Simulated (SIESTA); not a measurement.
Worked example: self-consistent single point of Hf (Fm-3m, 1 atom in the cell) in SIESTA

Method of the run: LDA PW92, numerical atomic orbitals DZP, PseudoDojo LDA standard norm-conserving potentials (rewritten from UPF to PSML) (SIESTA).

This input was run:

```
# files in the folder: Hf.psml (PseudoDojo LDA standard)
SystemName  Hf
SystemLabel siesta

NumberOfAtoms                1
NumberOfSpecies              1
%block ChemicalSpeciesLabel
  1 72 Hf
%endblock ChemicalSpeciesLabel
LatticeConstant              1.0 Bohr
%block LatticeVectors
     0.000000000    4.195191997    4.195191997
     4.195191997    0.000000000    4.195191997
     4.195191997    4.195191997    0.000000000
%endblock LatticeVectors
AtomicCoordinatesFormat      ScaledCartesian
%block AtomicCoordinatesAndAtomicSpecies
     0.000000000    0.000000000    0.000000000  1
%endblock AtomicCoordinatesAndAtomicSpecies

XC.functional                LDA
XC.authors                   PW92
PAO.BasisSize                DZP
PAO.EnergyShift              0.01 Ry
MeshCutoff                   350 Ry
%block kgrid.MonkhorstPack
   13   0   0  0.0
    0  13   0  0.0
    0   0  13  0.0
%endblock kgrid.MonkhorstPack
OccupationFunction           FD
ElectronicTemperature        0.05 eV

MaxSCFIterations             150
SCF.Mixer.Method             Pulay
SCF.Mixer.Weight             0.1
SCF.Mixer.History            8
SCF.DM.Tolerance             1.0E-04
Diag.ParallelOverK           true
WriteForces                  true
Charge.Mulliken              end
```

Output (repeated stretches shortened):

```
reinit: Reading from file input.fdf

reinit: System Name: Hf
reinit: System Label: siesta

coor:   Atomic-coordinates input format  =     Cartesian coordinates
coor:                                          (in units of alat)

siesta: Atomic coordinates (Bohr) and species
siesta:      0.00000   0.00000   0.00000  1        1

siesta: System type = bulk

initatomlists: Number of atoms, orbitals, and projectors:      1    19    32

siesta: ******************** Simulation parameters ****************************
redata: Spin configuration                          = none
redata: Time-Reversal Symmetry                      = T
redata: Number of Atomic Species                    =        1
redata: Mesh Cutoff                                 =   350.0000 Ry
redata: Net charge of the system                    =     0.0000 |e|
redata: Min. number of SCF Iter                     =        0
redata: Max. number of SCF Iter                     =      150
redata: SCF convergence failure will abort job
redata: SCF mix quantity                            = Hamiltonian
redata: Mix DM or H after convergence               =   F
redata: Recompute H after scf cycle                 =   F
redata: Mix DM in first SCF step                    =   T
redata: No kicks to SCF
redata: DM Mixing Weight for Kicks                  =     0.5000
redata: Require Harris convergence for SCF          =   F
redata: Harris energy tolerance for SCF             =     0.000100 eV
redata: Require DM convergence for SCF              =   T
redata: DM tolerance for SCF                        =     0.000100
redata: Require EDM convergence for SCF             =   F
redata: EDM tolerance for SCF                       =     0.001000 eV
redata: Require H convergence for SCF               =   T
redata: Hamiltonian tolerance for SCF               =     0.001000 eV
redata: Require (free) Energy convergence for SCF   =   F
redata: (free) Energy tolerance for SCF             =     0.000100 eV
redata: Using DFT-D3 dispersion                     =   F
redata: Using Saved Data (generic)                  =   F
redata: Method of Calculation                       = Diagonalization
redata: Electronic Temperature                      =   580.2259 K
redata: Number of TDED substeps                     =        3
redata: Dynamics option                             = Single-point calculation
redata: Save all siesta data in one NC              =   F
redata: ***********************************************************************

%block SCF.Mixers
  Pulay
%endblock SCF.Mixers

%block SCF.Mixer.Pulay
  # Mixing method
  method pulay
  variant stable

  # Mixing options
  weight 0.1000
  weight.linear 0.1000
  history 8
%endblock SCF.Mixer.Pulay

DM_history_depth set to one: no extrapolation allowed by default for geometry relaxation
Size of DM history Fstack: 1
Total number of electrons:    12.000000
Total ionic charge:    12.000000

* ProcessorY, Blocksize:    1  20

* Orbital distribution balance (max,min):    19    19

 Kpoints in:         1183 . Kpoints trimmed:         1099

siesta: k-grid: Number of k-points = 1099
siesta: k-points from Monkhorst-Pack grid
siesta: k-cutoff (effective) =    20.407 Ang
siesta: k-point supercell and displacements
siesta: k-grid:    13     0     0      0.000
siesta: k-grid:     0    13     0      0.000
siesta: k-grid:     0     0    13      0.000

diag: Algorithm                                     = D&C
diag: Parallel over k                               =   F
diag: Use parallel 2D distribution                  =   F
diag: Parallel block-size                           = 20
diag: Parallel distribution                         =     1 x     1
diag: Used triangular part                          = Lower
diag: Absolute tolerance                            =  0.100E-15
diag: Orthogonalization factor                      =  0.100E-05
diag: Memory factor                                 =  1.0000

superc: Internal auxiliary supercell:     5 x     5 x     5  =     125
superc: Number of atoms, orbitals, and projectors:    125   2375   4000

                        Single-point calculation

superc: Internal auxiliary supercell:     5 x     5 x     5  =     125
superc: Number of atoms, orbitals, and projectors:    125   2375   4000

outcell: Unit cell vectors (Ang):
        0.000000    2.220000    2.220000
        2.220000    0.000000    2.220000
        2.220000    2.220000    0.000000

outcell: Cell vector modules (Ang)   :    3.139554    3.139554    3.139554
outcell: Cell angles (23,13,12) (deg):     60.0000     60.0000     60.0000
outcell: Cell volume (Ang**3)        :     21.8821
new_DM -- step:     1
Initializing Density Matrix...

Attempting to read DM from file... Failed...
DM filled with atomic data:

InitMesh: MESH = 30 x 30 x 30 = 27000
InitMesh: Mesh cutoff (required, used) =   350.000   378.530 Ry

stepf: Fermi-Dirac step function

        iscf     Eharris(eV)        E_KS(eV)     FreeEng(eV)     dDmax    Ef(eV) dHmax(eV)
   scf:    1    -1533.257675    -1534.878160    -1534.890366  1.252269 -3.232399  4.207274
   scf:    2    -1535.050160    -1534.965214    -1534.977027  0.028799 -3.301317  3.600628
   scf:    3    -1535.361334    -1535.200492    -1535.212482  0.160405 -3.732550  0.011856
   scf:    4    -1535.200614    -1535.200555    -1535.212504  0.001075 -3.732563  0.013808
   scf:    5    -1535.200649    -1535.200602    -1535.212511  0.001419 -3.738922  0.000693
   scf:    6    -1535.200600    -1535.200601    -1535.212511  0.000139 -3.739007  0.001316
mix: Pulay -- inversion failed, > SVD [rank/size] 4 / 5
   scf:    7    -1535.200597    -1535.200599    -1535.212511  0.000057 -3.739365  0.000002

SCF Convergence by DM+H criterion
max |DM_out - DM_in|         :     0.0000573042
max |H_out - H_in|      (eV) :     0.0000015060
SCF cycle converged after 7 iterations

Using DM_out to compute the final energy and forces

siesta: E_KS(eV) =            -1535.2006

siesta: E_KS - E_eggbox =     -1535.2006

siesta: Atomic forces (eV/Ang):
     1   -0.000000    0.000000   -0.000000
   Tot   -0.000000    0.000000   -0.000000
   Max    0.000000
   Res    0.000000    sqrt( Sum f_i^2 / 3N )
   Max    0.000000    constrained

Stress tensor Voigt[x,y,z,yz,xz,xy] (kbar):       95.92       95.92       95.92        0.00        0.00        0.00
(Free)E + p*V (eV/cell)    -1536.5225
Target enthalpy (eV/cell)    -1535.2125

siesta: Program's energy decomposition (eV):
siesta: Ebs     =      -358.703174
siesta: Eions   =      1892.398600
siesta: Ena     =       258.017975
siesta: Ekin    =       393.077145
siesta: Enl     =        68.593723
siesta: Eso     =         0.000000
siesta: Edftu   =         0.000000
siesta: DEna    =        20.869872
siesta: DUscf   =         0.658101
siesta: DUext   =         0.000000
siesta: Ex      =      -348.772187
siesta: Ec      =       -35.246628
siesta: Exc     =      -384.018815
siesta: Eharris =     -1535.200597
siesta: Etot    =     -1535.200599
siesta: FreeEng =     -1535.212511

siesta: Stress tensor (static) (eV/Ang**3):
siesta:     0.059866    0.000000    0.000000
siesta:     0.000000    0.059866    0.000000
siesta:     0.000000    0.000000    0.059866

siesta: Cell volume =         21.882096 Ang**3

siesta: Pressure (static):
siesta:                Solid            Molecule  Units
siesta:          -0.00065202         -0.00065202  Ry/Bohr**3
siesta:          -0.05986611         -0.05986611  eV/Ang**3
siesta:         -95.91608814        -95.91608814  kBar

mulliken: Atomic and Orbital Populations:

Species: Hf
Atom  Qatom  Qorb
               5s      6s      6s      5py     5pz     5px     6py     6pz
               6px     5dxy    5dyz    5dz2    5dxz    5dx2-y2 5dxy    5dyz
               5dz2    5dxz    5dx2-y2
   1 12.000   1.896   0.895  -0.138   1.935   1.935   1.935   0.255   0.255
              0.255   0.646   0.646   0.487   0.646   0.487  -0.033  -0.033

             -0.019  -0.033  -0.019

mulliken: Qtot =       12.000

Mulliken Atomic Populations:
Atom #   charge [q] valence [e]  Species
     1    -0.000000   12.000000  Hf
 Total    -0.000000
```

The run converged in 7 iterations.

This is fcc hafnium, not the hcp phase that is stable at ambient conditions. The starting cell comes from a database of published, mostly measured structures (it also holds non-ambient and calculated ones), without a prior relaxation at this level. Values carry the incompleteness of an atom-centred basis. With a pressure of about -10 GPa the cell is away from its equilibrium volume at this level.

Cost on one core of a shared machine: roughly 40 s.
